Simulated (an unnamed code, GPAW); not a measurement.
An unnamed-code input for a self-consistent single point of a sheet of PbO (4 atoms in the cell) (DFT, LDA (PW92), plane waves, PAW files made with PBE):

Unnamed-code input:
```yaml
crystal:
  lattice:
    - [3.879660, 0.000000, 0.000000]
    - [0.000000, 3.879660, 0.000000]
    - [0.000000, 0.000000, 16.365934]
  atoms:
    - { symbol: Pb, position: [0.500000, 0.000000, 0.572282] }
    - { symbol: Pb, position: [0.000000, 0.500000, 0.427718] }
    - { symbol: O, position: [0.000000, 0.000000, 0.500000] }
    - { symbol: O, position: [0.500000, 0.500000, 0.500000] }
basis:
  ecutwfc: 420.0
kpoints:
  mp_grid: { grid: [5, 5, 1] }
hamiltonian:
  xc: lda
  pseudopotentials: { paw: { folder: ./paw }, kind: paw }
scf:
  occupations: { method: gaussian, width: 0.2 }
output:
  forces: true
  eigenvalues: true
  stress: true
```

Question: Give the GPAW input for the same structure, mesh, smearing and functional.

Answer: One input that does it (others would too):

```python
from ase import Atoms
from ase.units import GPa
from gpaw import GPAW, PW

atoms = Atoms(['Pb', 'Pb', 'O', 'O'],
              cell=[[3.879660, 0.000000, 0.000000],
                    [0.000000, 3.879660, 0.000000],
                    [0.000000, 0.000000, 16.365934]],
              scaled_positions=[[0.500000, 0.000000, 0.572282],
                                [0.000000, 0.500000, 0.427718],
                                [0.000000, 0.000000, 0.500000],
                                [0.500000, 0.500000, 0.500000]],
              pbc=True)

calc = GPAW(mode=PW(900),
            xc='LDA',
            kpts=(5, 5, 1),
            occupations={'name': 'methfessel-paxton', 'width': 0.2, 'order': 0},
            nbands=-8,
            convergence={'forces': 0.001, 'bands': -6},
            symmetry={'symmorphic': False, 'tolerance': 0.0005},
            maxiter=100,
            txt='-')

atoms.calc = calc

energy = atoms.get_potential_energy()
print('Energy (eV):', round(energy, 6))
forces = atoms.get_forces()
print('Forces (eV/Ang):')
print(forces.round(5))
stress = atoms.get_stress()
print('Stress (GPa, Voigt):', (stress / GPa).round(4))
```

Basis settings and potentials, where a program has them, do not carry over. This input uses DFT LDA (Perdew-Wang 92), plane waves, GPAW PAW datasets LDA (gpaw-data 1.0.1). LDA parametrisations can differ slightly between programs.

The starting cell was generated: these elements placed on a structure prototype, without a prior relaxation; it need not be a known phase or ordering of this composition. Its lattice was rescaled in the plane by a random factor within 2.5 % of one.
